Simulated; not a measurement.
```yaml
crystal:
  lattice:
    - [14.00000, 0.00000, 0.00000]
    - [0.00000, 14.00000, 0.00000]
    - [0.00000, 0.00000, 2.65014]
  atoms:
    - { symbol: Fe, position: [0.40277, 0.40277, 0.50000] }
    - { symbol: Fe, position: [0.40277, 0.59723, 0.50000] }
    - { symbol: Fe, position: [0.50000, 0.50000, 0.00000] }
    - { symbol: Fe, position: [0.59723, 0.40277, 0.50000] }
    - { symbol: Fe, position: [0.59723, 0.59723, 0.50000] }
```

These are PBE (plane waves to 420 eV, PAW) values and carry that method's errors. Mesh 1×1×22. Collinear spin, started with parallel moments, and moments remain. It repeats along c; a and b span vacuum. A model structure. It keeps the symmetry and period of its start, so it need not be a minimum against all distortions. No Hubbard term is applied. Fermi–Dirac width 0.05 eV. Buckling under compression is shut out by symmetry and the short period.

**Question.** Say what this body is, and give its properties.

**Answer.** Bare Fe wire along [100], 5 atoms a period. An idealised model, cut from the bulk lattice.
largest distance between nuclei across the axis: 3.85 Å
energy over the bulk Fe: +1657 meV/atom
net spin moment: 14.86 μB a period
PBE gap: none (under 0.01 eV)
work function (PBE): 3.83 eV
axial stiffness dF/dε: 39 nN
